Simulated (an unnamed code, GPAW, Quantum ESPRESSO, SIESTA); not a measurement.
# InNi3N (Pm-3m, 5 atoms in the cell) computed with different codes at matched settings

Self-consistent single point, at a second geometry (lattice scaled by 0.98). First geometry:

```xyz
5
Lattice="3.8399 0.0000 0.0000 0.0000 3.8399 0.0000 0.0000 0.0000 3.8399" Properties=species:S:1:pos:R:3 pbc="T T T"
In     0.0000     0.0000     0.0000
Ni     1.9199     1.9199     0.0000
Ni     0.0000     1.9199     1.9199
Ni     1.9199     0.0000     1.9199
N      1.9199     1.9199     1.9199
```

Shared settings, as the unnamed code writes them: kpoints.mp_grid.grid = 9 9 9; scf.occupations.method = gaussian; scf.occupations.width = 0.0073 Ry. Potentials and cutoffs stand in the table.

```csv
code,model,ΔF from the first geometry (meV/atom),pressure (GPa),cutoff
GPAW,"LDA (Perdew-Wang 92), GPAW PAW datasets LDA (gpaw-data 1.0.1)",-8.6,–,900 eV
Quantum ESPRESSO,"LDA (PZ), PSlibrary PAW (LDA) pseudopotentials",-9.0,3.13,50 Ry
unnamed code,"LDA (PW92), PAW files made with PBE",-15.8,2.78,30.9 Ry
SIESTA,"LDA PW92, numerical atomic orbitals DZP, PseudoDojo LDA standard norm-conserving potentials (rewritten from UPF to PSML)",-22.5,2.05,grid 300 Ry
```

For Quantum ESPRESSO (by 1.5 GPa) the energy change implies a higher mean pressure, against the two pressures, than for the other programs: a sign of finite-basis (Pulay) stress.

A dash marks a value that a program does not give, or that is left out as unsure.

On the unnamed code's run: spin polarisation is off, so a magnetic state, if there is one, cannot be reached.

The spread over the programs that give each value: ΔF from the first geometry within 13.9 meV/atom; pressure within 1.08 GPa.

SIESTA uses small atom-centred bases, whose incompleteness enters pressures, forces and empty levels differently from a plane-wave cutoff. The unnamed code's pressure is given at a fixed set of plane waves, as the other plane-wave codes print theirs; with its correction for the finite basis it is 2.98 GPa. The pressure of GPAW is left out: its cutoff lies under the one at which its stress was checked. The same LDA comes in different parametrisations, which differ slightly.

The starting cell comes from a database of computed structures (which also holds hypothetical and non-ambient phases and stackings), without a prior relaxation at this level. For this run, on top of that: lattice scaled by 0.98.

Left out of this page: ABINIT (with a known weakness of the program); Elk and FLEUR (not drawn, or without a comparable value).

Keys are those of the unnamed code.
